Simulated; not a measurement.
C vacancy + C vacancy + Tl interstitial in diamond

Level of theory: PBE, PAW (plane waves to 420 eV). The supercell holds 216 host sites (3×3×3 repeats of the unit cell), with a 2×2×2 shifted k-point sampling for the final energies. Site at the start: a built cluster, 1.5 Å across. Charged cells carry a point-charge image correction with potential alignment at far atoms. Dielectric constants: PBE linear response of the host. Host gap at this level: 4.13 eV. Finite-size and sampling errors can reach tenths of an eV here. Levels are measured in PBE's own, too narrow, gap. Spin–orbit coupling is left out, which matters for these heavy elements. Each state is the lowest found from its start.

Formation energies E_f are given with the Fermi level at the valence-band maximum. Chemical conditions: host crystal and elements as references (Δμ(C) = 0.14 eV, Δμ(Tl) = 0.00 eV; Tl taken from its element, since no compound that bounds it was computed at this level; only phases computed here count, gases as isolated molecules at 0 K). Reference phases: C: graphite, Tl: hcp Tl.

In every state Tl sits midway between the two emptied neighbouring sites, 0.77 Å from each (a split vacancy).

```tsv
charge	moment (μB)	point group	largest move off a lattice site (Å)	image correction with alignment (eV)	E_f, host crystal and elements as references (eV)	above the lowest spin state (eV)
+1	0.0	D3d	0.20	0.42	11.16	0.00
+1	not spin-polarised	D3d	0.20	0.42	11.16	0.00
0†	1.0	–	0.20	0.00	12.60	0.00
−1	2.0	D3d	0.21	0.15	15.00	0.00
−1†	not spin-polarised	–	0.21	0.15	–	0.21
```

† Not settled in this cell, so no level is given: charge 0, and charge −1 without spin polarisation: a level filled in part.

Point groups are those of the whole cell at tolerances of 0.03 and 0.1 Å ("near" where only the looser one holds); none is given for unsettled states.

Starting moments that weren't kept: charge +1 began with 2 μB and ended with 0.0.
